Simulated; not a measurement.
**SiC, response to strain**

Start from SiC in the wurtzite structure (space group P6_3mc, No. 186; a = 3.092 Å, c = 5.074 Å). Axes: x lies along a and z along c of the hexagonal cell.

Strains are applied to the cell and any free atomic positions relax.

All numbers come from plane-wave PAW DFT at the PBE level (unnamed code 420 eV), no SOC.

Candidates:
(a) tensor shear ε_xz = +0.67 %
(b) tensor shear ε_xz = +1.00 %
(c) tensor shear ε_xz = +1.67 %
(d) tensor shear ε_xz = +1.33 %
(e) tensor shear ε_xz = +0.33 %

Notes on the quantities. energy relative to the base: free energy F.

### Question
Order them by energy relative to the base, highest first.

### Answer
(c) tensor shear ε_xz = +1.67 % (+5.5 meV/atom), (d) tensor shear ε_xz = +1.33 % (+3.5 meV/atom), (b) tensor shear ε_xz = +1.00 % (+2.0 meV/atom), (a) tensor shear ε_xz = +0.67 % (+0.9 meV/atom), (e) tensor shear ε_xz = +0.33 % (+0.2 meV/atom)

No phonon test of stability was made.
